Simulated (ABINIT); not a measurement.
ABINIT run on Hf₂Al₃Ni (R-3m, 6 atoms in the cell): self-consistent single point

Method: LDA (PW92), norm-conserving pseudopotentials (PseudoDojo nc-sr-04 LDA standard) (plane waves; ABINIT).

Input:

```
# Hf2Al3Ni, PseudoDojo nc-sr-04 LDA standard
pp_dirpath "./"
pseudos "Hf.upf, Al.upf, Ni.upf"
acell 9.5893205594 9.5893205594 9.5893205594
rprim
         0.5139020009    0.2967015017    0.8049055549
        -0.5139020009    0.2967015017    0.8049055549
         0.0000000000   -0.5934028739    0.8049056027
natom 6
ntypat 3
znucl 72 13 28
typat 1 1 2 2 2 3
xred
         0.6265430000    0.6265430000    0.6265430000
         0.3734570000    0.3734570000    0.3734570000
         0.0000000000    0.5000000000    0.0000000000
         0.0000000000    0.0000000000    0.5000000000
         0.5000000000    0.0000000000    0.0000000000
         0.0000000000    0.0000000000    0.0000000000
ecut 49
occopt 3
tsmear 0.136 eV
nband 34
kptopt 1
ngkpt 4 4 4
nshiftk 1
shiftk 0 0 0
nstep 80
tolvrs 1.0e-11
prtwf 0
prtden 0
enunit 2
```

The program printed (abridged):

```
 Symmetries : space group R-3 m (#166); Bravais hR (rhombohedral)

 -outvars: echo values of preprocessed input variables --------
            acell      9.5893205594E+00  9.5893205594E+00  9.5893205594E+00 Bohr
             ecut      4.90000000E+01 Hartree
           enunit           2
              ixc       -1012
         kptrlatt        4    0    0      0    4    0      0    0    4
          kptrlen      3.83572822E+01
            natom           6
            nband          34
            ngfft          64      64      64
             nkpt          13
            nstep          80
             nsym          12
           ntypat           3
           occopt           3
            rprim      5.1390200090E-01  2.9670150170E-01  8.0490555490E-01
                      -5.1390200090E-01  2.9670150170E-01  8.0490555490E-01
                       0.0000000000E+00 -5.9340287390E-01  8.0490560270E-01
          spgroup         166
           tolvrs      1.00000000E-11
           tsmear      4.99790825E-03 Hartree
            typat      1  1  2  2  2  3
             xred      6.2654300000E-01  6.2654300000E-01  6.2654300000E-01
                       3.7345700000E-01  3.7345700000E-01  3.7345700000E-01
                      -2.7755575616E-17  5.0000000000E-01  0.0000000000E+00
                       0.0000000000E+00  0.0000000000E+00  5.0000000000E-01
                       5.0000000000E-01 -2.7755575616E-17  0.0000000000E+00
                       0.0000000000E+00  0.0000000000E+00  0.0000000000E+00
            znucl       72.00000   13.00000   28.00000

== DATASET  1 ==================================================================

 Real(R)+Recip(G) space primitive vectors, cartesian coordinates (Bohr,Bohr^-1):
 R(1)=  4.9279710  2.8451658  7.7184974  G(1)=  0.1014616  0.0585789  0.0431863
 R(2)= -4.9279710  2.8451658  7.7184974  G(2)= -0.1014616  0.0585789  0.0431863
 R(3)=  0.0000000 -5.6903304  7.7184978  G(3)=  0.0000000 -0.1171578  0.0431863
 Unit cell volume ucvol=  6.4932135E+02 bohr^3
 Angles (23,13,12)=  6.18481828E+01  6.18481828E+01  6.18481828E+01 degrees

 getcut: wavevector=  0.0000  0.0000  0.0000  ngfft=  64  64  64
         ecut(hartree)=     49.000   => boxcut(ratio)=   2.11803

12 -1012 3 -1 1618                            pspcod,pspxc,lmax,lloc,mmax
     nproj     2     2     2     2

12 -1012 2 -1 1854                            pspcod,pspxc,lmax,lloc,mmax
     nproj     2     2     2     0

12 -1012 2 -1 1340                            pspcod,pspxc,lmax,lloc,mmax
     nproj     2     2     2     0

   3.32911638E+03                                ecore*ucvol(ha*bohr**3)

_setup2: Arith. and geom. avg. npw (full set) are   10641.672   10641.653

--- !BeginCycle
solver: {iscf: 7, nstep: 80, nline: 4, wfoptalg: 0, }
tolerances: {tolvrs: 1.00E-11, }
...

     iter   Etot(hartree)      deltaE(h)  residm     vres2
 ETOT  1  -276.79247818861    -2.768E+02 1.831E-01 8.424E+04
 ETOT  2  -269.09127966401     7.701E+00 2.095E-01 2.560E+05
 ETOT  3  -282.50739180332    -1.342E+01 9.570E-02 6.719E+04
 ETOT  4  -285.47846945024    -2.971E+00 1.179E-01 2.831E+04
 ETOT  5  -287.01991696594    -1.541E+00 1.360E-01 8.541E+03
 ETOT  6  -286.97247081781     4.745E-02 8.719E-03 9.183E+03
   [... 19 lines left out ...]
 ETOT 26  -287.77350185552    -3.834E-10 4.621E-05 2.894E-08
 ETOT 27  -287.77350185549     3.087E-11 5.211E-05 2.952E-07
 ETOT 28  -287.77350185553    -3.774E-11 3.306E-05 6.334E-09
 ETOT 29  -287.77350185553     5.514E-12 2.233E-05 2.138E-11
 ETOT 30  -287.77350185553    -3.126E-12 3.333E-05 1.434E-12

 At SCF step   30       vres2   =  1.43E-12 < tolvrs=  1.00E-11 =>converged.

 Cartesian components of stress tensor (hartree/bohr^3)
  sigma(1 1)=  1.89311606E-04  sigma(3 2)=  2.24112222E-12
  sigma(2 2)=  1.89311607E-04  sigma(3 1)=  0.00000000E+00
  sigma(3 3)=  2.20190930E-04  sigma(2 1)=  0.00000000E+00

 ----iterations are completed or convergence reached----

 reduced coordinates (array xred) for    6 atoms
       0.626543000000      0.626543000000      0.626543000000
       0.373457000000      0.373457000000      0.373457000000
      -0.000000000000      0.500000000000      0.000000000000
       0.000000000000      0.000000000000      0.500000000000
       0.500000000000     -0.000000000000      0.000000000000
       0.000000000000      0.000000000000      0.000000000000
 cartesian forces (eV/Angstrom) at end:
    1     -0.00000000000000    -0.00000000477913    -0.08899423305321
    2     -0.00000000000000     0.00000000477913     0.08899423305321
    3     -0.00000000000000     0.00000000000000    -0.00000000000000
    4     -0.00000000000000     0.00000000000000    -0.00000000000000
    5     -0.00000000000000     0.00000000000000    -0.00000000000000
    6     -0.00000000000000     0.00000000000000    -0.00000000000000
 frms,max,avg= 2.9664744E-02 8.8994233E-02   0.000E+00  0.000E+00  0.000E+00 e/A
 length scales=  9.589320559400  9.589320559400  9.589320559400 bohr
              =  5.074449885898  5.074449885898  5.074449885898 angstroms
 Fermi (or HOMO) energy (hartree) =   0.35542   Average Vxc (hartree)=  -0.42997
 Eigenvalues (hartree) for nkpt=  13  k points:
 kpt#   1, nband= 34, wtk=  0.01563, kpt=  0.0000  0.0000  0.0000 (reduced coord)
  -3.40807   -1.96834   -1.96715   -1.96715   -1.90927   -1.90764   -0.76151   -0.76089
  -0.76089   -0.75271   -0.75271   -0.75205   -0.00653    0.22437    0.22437    0.23060
   0.25410    0.25410    0.25477    0.28480    0.28480    0.28537    0.29348    0.29348
   0.30674    0.33221    0.33221    0.41532    0.48265    0.48265    0.48377    0.50289
   0.50289    0.54244
      occupation numbers for kpt#   1
   2.00000    2.00000    2.00000    2.00000    2.00000    2.00000    2.00000    2.00000
   2.00000    2.00000    2.00000    2.00000    2.00000    2.00000    2.00000    2.00000
   2.00000    2.00000    2.00000    2.00000    2.00000    2.00000    1.99999    1.99999
   1.99988    1.98094    1.98094    0.00001    0.00000    0.00000    0.00000    0.00000
   0.00000    0.00000
 prteigrs : prtvol=0 or 1, do not print more k-points.

 Fermi (or HOMO) energy (eV) =   9.67146   Average Vxc (eV)= -11.70011
 Eigenvalues (   eV  ) for nkpt=  13  k points:
 kpt#   1, nband= 34, wtk=  0.01563, kpt=  0.0000  0.0000  0.0000 (reduced coord)
 -92.73819  -53.56123  -53.52897  -53.52897  -51.95381  -51.90946  -20.72180  -20.70491
 -20.70491  -20.48229  -20.48229  -20.46444   -0.17767    6.10553    6.10553    6.27497
   6.91446    6.91446    6.93255    7.74972    7.74972    7.76529    7.98604    7.98604
   8.34686    9.03989    9.03989   11.30145   13.13361   13.13361   13.16409   13.68429
  13.68429   14.76066
 prteigrs : prtvol=0 or 1, do not print more k-points.

--- !EnergyTerms
comment             : Components of total free energy in Hartree
kinetic             :  1.10434456810221E+02
hartree             :  9.23627771423858E+01
xc                  : -5.28792045318620E+01
Ewald energy        : -1.62742860261865E+02
psp_core            :  5.12707055464735E+00
local_psp           : -2.59749747207237E+02
non_local_psp       : -2.03143024727711E+01
internal            : -2.87761809966482E+02
'-kT*entropy'       : -1.16918890464237E-02
total_energy        : -2.87773501855528E+02
total_energy_eV     : -7.83071522372720E+03
band_energy         : -2.86395279551660E+01
...

-Cartesian components of stress tensor (GPa)         [Pressure= -5.8726E+00 GPa]
- sigma(1 1)=  5.56973880E+00  sigma(3 2)=  6.59360810E-08
- sigma(2 2)=  5.56973884E+00  sigma(3 1)=  0.00000000E+00
- sigma(3 3)=  6.47823973E+00  sigma(2 1)=  0.00000000E+00

 Calculation completed.
```

The run converged in 30 iterations.

The starting cell comes from a database of computed structures (which also holds hypothetical and non-ambient phases and stackings), without a prior relaxation at this level. Spin polarisation is off. With a pressure of about -6 GPa the cell is away from its equilibrium volume at this level.

Cost on one core of a shared machine: roughly 10 min.
